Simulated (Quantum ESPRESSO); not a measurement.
## σyy against uniaxial strain in rock-salt TiC (space group 225): C12 (Quantum ESPRESSO, PBE)

```
TiC
1.0
    0.00000     2.16644     2.16644
    2.13394     0.00000     2.16644
    2.13394     2.16644     0.00000
Ti C
1 1
Direct
  0.00000   0.00000   0.00000
  0.50000   0.50000   0.50000
```

Computed with PBE, GBRV 1.5 ultrasoft (PBE) pseudopotentials (plane waves; Quantum ESPRESSO). Settings: ecutwfc = 65 Ry; ecutrho = 520 Ry; occupations = smearing; smearing = fermi-dirac; degauss = 0.0036749 Ry; potentials = {Ti: ti_pbe_v1.4.uspp.F.UPF, C: c_pbe_v1.2.uspp.F.UPF}; K_POINTS = automatic 26 26 26 0 0 0; conv_thr = 1e-10 Ry; mixing_beta = 0.3. The cell above is the first row's. The rows stretch one cube axis (x) by the strain ε and hold the other two. Stress is positive in tension. In all rows fractional positions and the k mesh are held.

| ε (%) | σyy (GPa) |
|---|---|
| -1.5 | -1.76 |
| -1.0 | -1.12 |
| -0.5 | -0.51 |
| 0.0 | 0.09 |
| 0.5 | 0.70 |
| 1.0 | 1.27 |
| 1.5 | 1.85 |
| 2.0 | ? |

Taking a parabola for σyy over the 7 complete rows: Least squares gives σyy = 0.097 + 1.2014·ε - 0.0229·ε². Residuals (row less fit): -0.003, 0.007, -0.001, -0.007, 0.008, -0.006, 0.002; standard error 0.007 (degrees of freedom: 4). The slope at ε = 0, 1.2014 GPa per cent, gives C12 ≈ 100 × 1.2014 = 120 GPa, for the static lattice.

Q: What does the fit predict for σyy at ε = 2.0, and how far is the calculated value from it?

A: σyy = 0.097 + 1.2014 × 2.0 - 0.0229 × 2.0² = 2.408 GPa. The calculation gives 2.41 GPa, which the fit meets to the printed digits. The row lies outside the fitted rows, so this is an extrapolation. From the scatter of the fitted rows alone, a prediction at this place has a standard error of 0.014 GPa, so the miss is 0.1 times that.

Carrying the step between the two nearest rows on in a straight line would have given 2.43, off by 0.02; series whose last step already gives the withheld value aren't shown. The reference cell has the volume at which an earlier scan in this program and functional put its minimum by a fit. The runs keep the symmetry of the cell, so they don't test it for distortions. The unstrained cell stands at a pressure of -0.09 GPa, and the constants belong to that pressure. By symmetry this strain leaves no force on the atoms; the largest in the rows is 0.000 eV/Å. Spin polarisation is off. Without a gap such slopes are sensitive to mesh and smearing. Cutoffs and mesh are single choices, not tested for convergence of this quantity. Series with a scatter that would blur these digits, or in which a gap closes, are not shown. Strain series were run only where this level's volume lies within 10 % of a first guess from the measured size.
